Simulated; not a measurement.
Start from SrTe in the rock salt structure (space group Fm-3m, No. 225; a = 6.607 Å). Axes: x, y, z lie along the cube axes.

Calculations: PBEsol (plane waves to 420 eV, PAW, scalar-relativistic without spin-orbit coupling).

Strains are applied to the cell and any free atomic positions relax; under biaxial strain the out-of-plane vector relaxes too.

One change was made to it. Results:

| quantity | base | after |
|---|---|---|
| electron mass | 1.3 mₑ along k, 0.24 mₑ across (at X) | 1.3 mₑ along k, 0.24 mₑ across (at X) |
| energy relative to the base (free energy F) | 0 meV/atom | +3.7 meV/atom |
| valence-band top at Γ (three highest levels, from the VBM) | 0.00, 0.00, 0.00 eV | 0.00, 0.00, -0.16 eV |

Which change produced these results?
(A) biaxial strain −2.08 %, plane normal [111], relaxed out of plane
(B) biaxial strain −1.25 %, plane normal [111], relaxed out of plane
(C) biaxial strain −1.67 %, plane normal [111], relaxed out of plane
(D) biaxial strain −0.83 %, plane normal [111], relaxed out of plane

C, biaxial strain −1.67 %, plane normal [111], relaxed out of plane. For comparison, the energy relative to the base in the other runs: biaxial strain −0.83 %, plane normal [111], relaxed out of plane gives +0.9 meV/atom; biaxial strain −2.08 %, plane normal [111], relaxed out of plane gives +5.8 meV/atom; biaxial strain −1.25 %, plane normal [111], relaxed out of plane gives +2.1 meV/atom.

With Te present, leaving out spin-orbit coupling can change the band edges. The levels and masses belong to the bands next to the band gap. Effective masses come from finite differences of ±0.01 Å⁻¹. Along k means along the line from Γ to the band edge. No phonon test of stability was made.

The program is a code for electronic structure.
